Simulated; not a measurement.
One hop of N vacancy in wurtzite AlN, charge +3 (a nearby N jumps into the vacancy, from the lowest site run), by climbing-image NEB in supercells of different size; the bands were relaxed at the Γ point only, and the barriers are from single points on the same 2×2×2 mesh in both cells. Level of theory: PBE, PAW (plane waves to 420 eV). Static nuclei, no finite-size correction. Saddle orders were checked for a part of the study's bands only and are not shown. Vacancies start on their lattice site; split forms were not set up. Charge states are imposed.

```csv
Cell and mesh,Hop (Å),Neighbours at the saddle,Barrier (eV)
"72 sites, 2×2×2 shifted along c, single points at the band's geometries",3.12,"Al at 1.81, 2 Al at 2.19 Å",3.04
"192 sites, 2×2×2 shifted along c, single points at the band's geometries",3.15,"Al at 1.80, 2 Al at 2.19 Å",?
```

**Question.** Fill in the missing entries.

**Answer.** 
- 192 sites, 2×2×2 shifted along c, single points at the band's geometries, Barrier (eV): 2.96

From the smallest to the largest cell the barrier changes by -0.08 eV.
